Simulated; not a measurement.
# A self-consistent single point of FeBiO3 (R3c, 10 atoms in the cell) with the unnamed code

Method of the run: LDA (PW92)+U, harder PAW files (source: dft) made with PBE (plane waves; the unnamed code).

This input was run:

Unnamed-code input:
```yaml
crystal:
  lattice:
    - [2.748796, 1.587018, 4.560641]
    - [-2.748796, 1.587018, 4.560641]
    - [0.000000, -3.174037, 4.560641]
  atoms:
    - { symbol: Fe, position: [0.223340, 0.223340, 0.223340], spin: 4.0 }
    - { symbol: Fe, position: [0.723340, 0.723340, 0.723340], spin: 4.0 }
    - { symbol: Bi, position: [0.498933, 0.498933, 0.498933] }
    - { symbol: Bi, position: [0.998933, 0.998933, 0.998933] }
    - { symbol: O, position: [0.036150, 0.884830, 0.433680] }
    - { symbol: O, position: [0.433680, 0.036150, 0.884830] }
    - { symbol: O, position: [0.884830, 0.433680, 0.036150] }
    - { symbol: O, position: [0.933680, 0.384830, 0.536150] }
    - { symbol: O, position: [0.384830, 0.536150, 0.933680] }
    - { symbol: O, position: [0.536150, 0.933680, 0.384830] }
basis:
  ecutwfc: 930.0 eV
kpoints:
  mp_grid: { grid: [3, 3, 3] }
hamiltonian:
  xc: lda
  pseudopotentials: { kind: paw, source: dft }
  hubbard:
    sites:
      - { species: Fe, l: d, u_eff: 5.3 }
    projectors: ortho-atomic
magnetization:
  spin_polarized: true
scf:
  occupations: { method: fermi_dirac, width: 0.02 eV }
output:
  forces: true
  eigenvalues: true
  stress: true
```

Output (repeated stretches shortened):

```
WARN dft: RAYON_NUM_THREADS=1 ignored (pool sized by the plan → 1); use --threads N
Pseudopotentials: kind: paw
Pseudopotential: Fe, paw, valence charge 16
Pseudopotential: Bi, paw, valence charge 23
Pseudopotential: O, paw, valence charge 6
Crystal: 10 atoms, lattice volume = 119.372 Å³
Basis set: ecut = 930 eV, 7727 PW (Γ)
Bands: 74, of which v1, the nominal top of the filled ones, is band 57 counted from 1 (56 counted from 0)
Symmetry: 6 space group operations
Space group: R3c (ITA 161), of the structure as read, at distance tolerance 4.9e-5 Å
Magnetic group: BNS 161.69 (UNI 1299), of the structure as read, at distance tolerance 4.9e-5 Å
k-points: 6 of 27 (time reversal used)
PAW frozen core: Fe, regenerated for the run's functional, and the local potential with it
PAW frozen core: Bi, regenerated for the run's functional, and the local potential with it
PAW frozen core: O, regenerated for the run's functional, and the local potential with it
Initial density: superposition of atomic densities (chi_scale 0.1, normalization cell, long waves kept (reshape's long-wave potential 0.01 eV rms))
Starting moments: Σ|m| = 8 μB on 2 of 10 sites
Initial wavefunctions: pseudopotential atomic-orbital guess
Eigensolver: davidson
Functional: x = slater, c = lda
SCF iter   1: F=—  HF=-43688.262456 eV  |F-HF|=—  |Δ(HF+E_count)|=         —  Δρ=5.53e-2 (↑4.87e-2 ↓5.53e-2)  dr2=7.90e0  dr2_m=1.02e0  M=9.726 μB ∫|m|=9.726 μB  β_m=1.00  ethr=3.10e-3  ⟨swp⟩=6.0  Hψ=3096  notcnv=0  defer=12
all-band conjugate gradients solve this SCF's bands
preconditioner: auto → Resta (q_TF=auto, 2.707 Å⁻¹)
spin=Collinear: Resta preconditioning applied to the charge; magnetization (m = ρ↑ − ρ↓) channel mixes plain (no charge-response kernel on spin).
SCF iter   2: F=—  HF=-43687.667935 eV  |F-HF|=—  |Δ(HF+E_count)|=   5.95e-1  Δρ=3.47e-2 (↑2.78e-2 ↓3.47e-2)  dr2=1.76e0  dr2_m=6.24e-1  M=10.000 μB ∫|m|=10.007 μB  β_m=1.00  ethr=3.10e-3  ⟨swp⟩=2.5  Hψ=1481  notcnv=0  defer=99
   [... lines left out ...]
SCF iter  11: F=—  HF=-43687.490295 eV  |F-HF|=—  |Δ(HF+E_count)|=   6.36e-5  Δρ=1.11e-4 (↑3.19e-5 ↓1.11e-4)  dr2=9.95e-6  dr2_m=2.95e-6  M=10.000 μB ∫|m|=10.003 μB  β_m=0.87  ethr=4.93e-8  ⟨swp⟩=2.2  Hψ=1206  notcnv=0  defer=99
SCF iter  12: F=—  HF=-43687.490304 eV  |F-HF|=—  |Δ(HF+E_count)|=   9.33e-6  Δρ=4.65e-5 (↑3.72e-5 ↓4.65e-5)  dr2=4.68e-6  dr2_m=4.39e-7  M=10.000 μB ∫|m|=10.003 μB  β_m=0.81  ethr=8.73e-9  ⟨swp⟩=2.0  Hψ=1203  notcnv=0  defer=99
SCF iter  13: F=—  HF=-43687.490303 eV  |F-HF|=—  |Δ(HF+E_count)|=   1.02e-6  Δρ=1.95e-5 (↑9.46e-6 ↓1.95e-5)  dr2=5.95e-7  dr2_m=9.21e-8  M=10.000 μB ∫|m|=10.003 μB  β_m=0.85  ethr=4.10e-9  ⟨swp⟩=2.0  Hψ=1413  notcnv=0  defer=99
SCF iter  14: F=-43687.490303 eV  HF=-43687.490303 eV  |F-HF|=8.29e-10  |Δ(HF+E_count)|=   8.69e-8  Δρ=1.68e-6 (↑7.65e-7 ↓1.68e-6)  dr2=2.99e-9  dr2_m=9.68e-10  M=10.000 μB ∫|m|=10.003 μB  ethr=8.77e-11  ⟨swp⟩=9.0  Hψ=3874  notcnv=0
SCF 1 converged in 14 iterations: F = -43687.490303 eV  dr2 = 2.99e-9
WARN: an SCF from antiferromagnetic starting moments (-4.02, 4.02, 0.00, 0.00, 0.00, 0.00, 0.00, 0.00, 0.00, 0.00 Bohr magnetons, atom by atom) was not made, …
SCF converged after 14 iterations
Magnetization: 10.0000 μB (62.0000 up, 52.0000 down)
Absolute magnetization: 10.0029 μB (∫|ρ↑−ρ↓|, with the PAW one-centre terms)
Spin contamination: 0.0093 ħ² per cell (⟨S²⟩ above its minimum at these occupations)
Per-site moments (μB) at R_I (Å): [(3.847988778628018, 0.79110483741444), (3.8479887786280207, 0.7911048374144399), (0.010577495841189463, 0.930866716600806), (0.010577495841188727, 0.9308667166008058), (0.20209761134398702, 0.7911048374144399), [...]
Free energy (F): -43687.490303 eV
Harris-Foulkes:  -43687.490303 eV  (|F-HF|=8.29e-10)
Internal energy: -43687.490303 eV  (E = F + TS)
E sigma→0 (E₀):  -43687.490303 eV
Fermi energy:    13.421386 eV
--- Per-component energies (eV) ---
  E_band       = -2143.293768
  E_kinetic    = 3819.035672
  E_local      = -18946.460038  (includes V_loc(G=0)·N_el)
  E_nonlocal   = 4537.589916
  E_hartree    = 6246.185716
  E_xc         = -2312.249895
  E_vxc        = -1622.348284  (∫ρ·V_xc dr)
  E_hubbard    = 3.612759  (on-site DFT+U / exact-exchange correction)
  E_vhub       = -23.519469  (the Hubbard potential's part of the band-sum identity)
  E_paw        = -23299.449304  (= ΣΔE_a)
  E_vpaw       = -2399.962965  (= ΣTr[D̂ρ^β])
  E_aug_tail   = 0.000106  (compensation charges beyond the density's cutoff)
  E_ewald      = -13738.533487
  E_core_change = 2.778252  (= ΣΔE_core)
   [... lines left out ...]
        4.852419       0.000000       0.000000
        0.000000       4.852419       0.000000
        0.000000       0.000000       4.209529
  P = ⅓ Tr σ = 4.6381 GPa (46.381 kbar)
  The stress holds the Pulay correction. Without it, at fixed plane waves, as pw.x and ABINIT print it: P = 4.6243 GPa
--- Band table (eV; the first three rows and the last of 12) ---
  k-point 0 ↑: bands = ["-139.9624", "-139.9623", "-78.0791", "-78.0790", "-77.9445", "-77.9445", "-77.9442", "-77.9442", "-77.9184", "-77.9182", "-44.4761", "-44.4748", "-44.3938", "-44.3938", "-44.3925", "-44.3925", "-9.6669", "-9.6669", [...]
  k-point 1 ↑: bands = ["-139.9625", "-139.9624", "-78.0791", "-78.0790", "-77.9444", "-77.9443", "-77.9443", "-77.9443", "-77.9184", "-77.9183", "-44.4758", "-44.4751", "-44.3935", "-44.3935", "-44.3929", "-44.3929", "-9.6211", "-9.6208", [...]
  k-point 2 ↑: bands = ["-139.9627", "-139.9624", "-78.0791", "-78.0791", "-77.9444", "-77.9443", "-77.9443", "-77.9443", "-77.9183", "-77.9183", "-44.4758", "-44.4751", "-44.3939", "-44.3933", "-44.3931", "-44.3925", "-9.6640", "-9.5728", [...]
  k-point 5 ↓: bands = ["-139.9593", "-139.9593", "-77.9409", "-77.9409", "-77.9408", "-77.9408", "-77.9144", "-77.9144", "-73.2766", "-73.2766", "-39.8147", "-39.8147", "-39.7514", "-39.7514", "-39.7502", "-39.7502", "-9.5900", "-9.5834", [...]
Occupation matrices written to occupation_matrices
```

The run converged in 14 iterations.

The starting cell comes from a database of computed structures (which also holds hypothetical and non-ambient phases and stackings), without a prior relaxation at this level. Its lattice was rescaled by a random factor within 2.5 % of one. Spin-orbit coupling is off. The magnetic order is ferromagnetic, as typed at the start, whereas real BiFeO3 is antiferromagnetic (close to G-type), so this is not the ground state; other orders were not run. With U or open f shells several self-consistent states can exist. The program warned that, by what it read of turns of the moments, another magnetic order lies lower. With a pressure of about 5 GPa the cell is away from its equilibrium volume at this level. The unnamed code's pressure includes its estimate of the finite-basis (Pulay) stress.

These are the values that this program gave, and no reference: magnets with a U can end in a higher state.
